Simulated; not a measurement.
# PbO2, response to strain

The parent structure is PbO$_{2}$ in the rutile structure (space group P4_2/mnm, No. 136; a = 4.9983 Å, c = 3.4115 Å).

Strains are applied to the cell and any free atomic positions relax.

Computed with PBEsol, spin-orbit coupling left out.

Notes on the quantities. pressure: mean of the normal stresses, compression positive.

| isotropic strain (%) | pressure (GPa) |
|---|---|
| 0 | 0.0 |
| 0.6 | -2.4 |
| 1.2 | -4.5 |
| 1.8 | -6.4 |
| 2.4 | ? |
| 3 | -9.6 |

Fit P = P₀ − Bδ + Cδ² with δ = (1 + ε)³ − 1 to the rows shown and predict the withheld row.

Least squares on the printed values gives P₀ = 0.0 GPa, B = 136 GPa (at held cell shape), C = 351 GPa (largest residual 0.0 GPa); this predicts -8.1 GPa, and the run gives -8.0 GPa, in agreement.

A case with no gap was solved on a k-mesh chosen for an insulator, which is coarse for it. Stability against distortions was not tested. All final runs are without spin polarisation.
